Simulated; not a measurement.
Band offset of MgSe/CdS (110) on Ge by the potential line-up, from a (110) superlattice of 7 layers of MgSe and 7 of CdS (both in the zinc blende type), in-plane lattice that of Ge; the cell holds Mg7Se7Cd7S7 (MgSe and CdS held in this type, which need not be the stable form); the substrate's cell, relaxed on its own mesh, departs from cubic by 0.3 %. Offsets are the edge of CdS less that of MgSe.

Methods: PBE (plane waves to 420 eV, PAW); HSE06 (plane waves to 420 eV, PAW). Geometries and values that name no level are of the first. No spin–orbit coupling; PBE gaps are too small against experiment. Its k-point mesh 6×4×1, Fermi–Dirac width 0.01 eV. HSE06 ran on meshes of its own (5×4×5); its edges and gaps are taken over the mesh and over extra points off it, mostly where PBE has its edges.

```csv
quantity (eV),MgSe,CdS
valence edge over the bulk's mean potential (HSE06),0.059,0.566
conduction edge over the same (HSE06),3.464,2.578
```

In the superlattice the mean electrostatic potential energy in CdS lies -0.326 eV against that in MgSe (PBE).

Q: Work out the offsets and the type of alignment.

A: Valence: 0.566 − (0.059) + (-0.326) = +0.18 eV. Conduction: 2.578 − (3.464) + (-0.326) = -1.21 eV. The junction is type I (straddling).
